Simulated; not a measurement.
Structure of amorphous Al$_{28}$O$_{42}$Ru (periodic cell):

```
CELL_PARAMETERS angstrom
      9.18829     0.00000     0.00000
      0.00000     9.18829     0.00000
      0.00000     0.00000     9.18829
ATOMIC_POSITIONS crystal
  Al 0.74097 0.56994 0.83315
  Al 0.76239 0.06294 0.18584
  Al 0.32114 0.13730 0.91881
  Al 0.29343 0.86646 0.36075
  Al 0.11730 0.36862 0.72265
  Al 0.45823 0.33918 0.66760
  Al 0.15674 0.58824 0.03083
  Al 0.64598 0.02264 0.57466
  Al 0.61976 0.93938 0.90199
  Al 0.87239 0.25164 0.92254
  Al 0.43389 0.47218 0.24588
  Al 0.99723 0.69995 0.30610
  Al 0.09182 0.01116 0.09450
  Al 0.29005 0.20911 0.44895
  Al 0.14802 0.68209 0.59960
  Al 0.88605 0.48280 0.50470
  Al 0.34567 0.94188 0.67027
  Al 0.66126 0.76106 0.32433
  Al 0.01000 0.00129 0.75664
  Al 0.86224 0.78303 0.01604
  Al 0.61830 0.26060 0.39064
  Al 0.40015 0.86274 0.09785
  Al 0.83239 0.79267 0.62207
  Al 0.79135 0.46473 0.17728
  Al 0.11087 0.31568 0.17751
  Al 0.58843 0.29550 0.99200
  Al 0.46485 0.62110 0.95643
  Al 0.50656 0.65711 0.61135
  O  0.79260 0.59254 0.02190
  O  0.61814 0.80134 0.53069
  O  0.76776 0.79183 0.83626
  O  0.82277 0.99486 0.65392
  O  0.54675 0.19652 0.56906
  O  0.33039 0.74821 0.64017
  O  0.22710 0.47580 0.17894
  O  0.44752 0.26909 0.85323
  O  0.26960 0.28783 0.62886
  O  0.98385 0.94489 0.94778
  O  0.77839 0.33084 0.48176
  O  0.72846 0.10713 0.97833
  O  0.85470 0.76912 0.41602
  O  0.72811 0.36872 0.86763
  O  0.75084 0.86526 0.16443
  O  0.30095 0.71028 0.00288
  O  0.95570 0.06051 0.21444
  O  0.52662 0.96999 0.73213
  O  0.54951 0.78575 0.99804
  O  0.18316 0.18069 0.04683
  O  0.03027 0.81562 0.67224
  O  0.47110 0.48662 0.54008
  O  0.46471 0.81551 0.28319
  O  0.06690 0.50255 0.58537
  O  0.22240 0.02273 0.79131
  O  0.23482 0.92765 0.18842
  O  0.54644 0.58412 0.78905
  O  0.99832 0.21551 0.77923
  O  0.02557 0.71437 0.11443
  O  0.14573 0.49073 0.86662
  O  0.92735 0.51784 0.31454
  O  0.80455 0.59156 0.64780
  O  0.67827 0.28554 0.18262
  O  0.68773 0.06942 0.37583
  O  0.42834 0.29192 0.32914
  O  0.48885 0.45847 0.05625
  O  0.16077 0.73203 0.40729
  O  0.45423 0.03339 0.01316
  O  0.31207 0.01195 0.48872
  O  0.13004 0.24293 0.35403
  O  0.94205 0.34608 0.08049
  O  0.62847 0.56462 0.28139
  Ru 0.91854 0.16777 0.40206
```

All values below come from PBE, scalar-relativistic without spin-orbit coupling (plane waves to 420 eV, PAW). Neutral PBE cell, which sets pressure and energy (the geometry was relaxed at the zone centre alone): sampling: a 2×2×2 Γ-centred mesh; Fermi-Dirac width 0.01 eV; collinear spin, started from moments on atoms; no Hubbard U, moments started parallel, and no other order was tried. In the spin-polarised cell the level spacing at the Fermi energy can part levels of unlike spin.

Preparation: random packing, a CHGNet melt and quench, and a DFT relaxation. O atoms were pushed apart under 1.9 Å during the dynamics, to hinder bonds among them. The hot cell started wider than the set density and was brought back towards it in steps. It is the lowest in DFT energy of 2 quenches. It is a model cell: composition and starting density were chosen by hand, and all elements were melted together. No dispersion term was used. Its density started from a set value of 3.27 and ended at 3.27 g/cm³. The quench (nominally 410 K/ps over its main leg) was far faster than any real one, so the model tends to hold more defects than a real film. A cell of this size samples the disorder only roughly. The volume was held where the preparation left it.

**Question.** Give the pressure, the energy against reference phases and the spacing of the highest filled and lowest empty levels.

**Answer.** 
```yaml
Pressure on a 2×2×2 Γ-centred mesh: -0.15 GPa
Largest force and stress component on that mesh (the relaxation ran on the zone centre alone): 0.22 eV/Å and 1.4 GPa
Energy relative to corundum + hcp Ru (lowest mix at this level among the phases computed, not always the ambient ones): 0.282 eV/atom
Level spacing at the Fermi energy on a 2×2×2 Γ-centred mesh (PBE): within the smearing (under twice its width)
net_moment: 1.02 μB
```

**Question.** At PBE and the zone centre, how localised are the states just below and above the Fermi level (participation number: the atoms over which a state spreads)?

**Answer.** The highest filled state is spread over 36.4 atoms' worth, largest on Al11, with weights by element (charge in smoothed Voronoi cells) O 0.51, Al 0.41, Ru 0.08. The lowest empty state is spread over 13.8 atoms' worth, largest on Ru71, with weights by element (charge in smoothed Voronoi cells) O 0.43, Al 0.32, Ru 0.25.

At the zone centre alone these levels lie 0.25 eV apart and the cell's moment is 2.00 μB. On the 2×2×2 mesh the levels at the Fermi energy are partly filled and the moment falls to 1.02 μB, so the electronic state depends on the sampling. A closed spacing in one fast-quenched cell at PBE doesn't show the material to be a metal.

Cut-offs for bonds: Al-Al 2.66 Å, Al-O 2.30 Å, Al-Ru 2.94 Å, O-O 1.58 Å, O-Ru 2.33 Å, Ru-Ru 3.21 Å. Two cations that share two anions don't count as bonded, nor two that share one unless they lie closer than Al-Al 2.59 Å, Al-Ru 2.86 Å, Ru-Ru 3.12 Å.
